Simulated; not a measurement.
A structure of WSe2 on WSe2 on WSe2 (WSe2 trigonal-prismatic (1H); facing atoms over hollows or bridges) off equilibrium:

```yaml
crystal:
  lattice:
    - [3.28548, 0.00000, 0.00000]
    - [-1.64274, 2.84531, 0.00000]
    - [0.00000, 0.00000, 34.28000]
  atoms:
    - { symbol: Se, position: [0.66667, 0.33333, 0.26254] }
    - { symbol: W, position: [0.33333, 0.66667, 0.31155] }
    - { symbol: Se, position: [0.66667, 0.33333, 0.36056] }
    - { symbol: Se, position: [0.00000, 0.00000, 0.45099] }
    - { symbol: W, position: [0.33333, 0.66667, 0.50000] }
    - { symbol: Se, position: [0.00000, 0.00000, 0.54901] }
    - { symbol: Se, position: [0.66667, 0.33333, 0.63944] }
    - { symbol: W, position: [0.33333, 0.66667, 0.68845] }
    - { symbol: Se, position: [0.66667, 0.33333, 0.73746] }
```

All values below come from PBE+D3(BJ) (plane waves to 420 eV, PAW). No spin–orbit coupling. Its k-point mesh 12×12×1, Fermi–Dirac width 0.01 eV. A dipole correction is on.

What forces act on the atoms (eV/Å, in the order given)?


| atom | Fx | Fy | Fz |
|---|---|---|---|
| Se1 | 0.000 | 0.000 | -0.078 |
| W2 | 0.000 | 0.000 | 0.055 |
| Se3 | 0.000 | 0.000 | 0.011 |
| Se4 | 0.000 | 0.000 | -0.004 |
| W5 | 0.000 | 0.000 | 0.000 |
| Se6 | 0.000 | 0.000 | 0.004 |
| Se7 | 0.000 | 0.000 | -0.011 |
| W8 | 0.000 | 0.000 | -0.055 |
| Se9 | 0.000 | 0.000 | 0.078 |
